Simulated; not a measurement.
## Point defect Zn on the Se site + Se on the Zn site (Zn_Se+Se_Zn) in zinc-blende ZnSe

Level of theory: PBE, PAW (plane waves to 420 eV). Cell: 64 sites, 2×2×2 repeats of a cell of 8 atoms; final energies on a 2×2×2 shifted mesh. Sites at the start: the Se site; Zn 2.48 Å away. Finite-size correction: monopole term and site-potential alignment. Dielectric constants: PBE linear response of the host. Host gap at this level: 1.15 eV. These values are not converged in cell size to better than tenths of an eV. PBE underestimates the host's gap, which shifts levels and can delocalise carriers. Spin–orbit coupling is left out. Each state is the lowest found from its start.

Formation energies E_f are given with the Fermi level at the valence-band maximum. No atoms are exchanged, so E_f doesn't depend on chemical potentials.

In at least one state atoms left their starting sites on relaxation (a large move, or an atom on the emptied site), so the name describes the start.

The name describes the start; the neighbours show where the atoms ended.

Charges with a result: +1, 0, −1. Others weren't obtained, and one of them could lie lower, also by skipping a charge.

```csv
charge,moment (μB),largest move off a lattice site (Å),neighbours of the last Zn atom of the defect at the end (Å),image correction with alignment (eV),"E_f, Se-rich (eV)","E_f, Zn-rich (eV)"
+1,1.0,1.31,"Se 2.47, Zn 2.63, Zn 2.63, Se 2.63",0.12,4.25,4.25
0†,not spin-polarised,1.31,"Se 2.41, Zn 2.64, Zn 2.65, Se 2.71",0.00,4.80,4.80
−1*,quenched,1.16,"Se 2.39, Zn 2.50, Zn 2.50, Zn 3.14, Se 3.40",–,–,–
```

* At this level the carrier isn't localised at the defect: at charge −1 electrons occupy the conduction band. Such a state is shallow or no state of the defect, and this cell gives it no level.

† Not settled in this cell, so no level is given: charge 0: no spin-polarised start tried.

Starting moments that weren't kept: charge −1 began with 1 μB and ended with 0.0.

Flagged in the runs: a strain field that reaches the edge of the cell.

All states together cost about 7 core-hours (a rough figure).
